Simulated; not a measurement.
# Li₃Bi (Fm-3m, No. 225, 4 atoms in the cell; start mp-23222)

Method: LDA (PAW).

Settings: plane-wave cutoff 520 eV, 10×10×10 k mesh, Fermi–Dirac smearing 0.01 eV, scalar-relativistic PAW data made under PBE.

Cell (relaxed with PBEsol):

```
BiLi3
1.0
    0.00000     3.32637     3.32637
    3.32637     0.00000     3.32637
    3.32637     3.32637     0.00000
Li Bi
3 1
Direct
  0.75000   0.75000   0.75000
  0.25000   0.25000   0.25000
  0.50000   0.50000   0.50000
  0.00000   0.00000   0.00000
```

```
Item                                          Result
-------------------------------------------  -------
band gap                                     0.43 eV
smallest direct gap on the k points sampled  1.11 eV
```

Note: cell and atoms aren't relaxed at this level (pressure -1.6 GPa).

Spin–orbit coupling is not included; with these elements it can move the gap by several tenths of an eV or more.

A start named mp-… is a Materials Project structure, which need not be a measured phase.
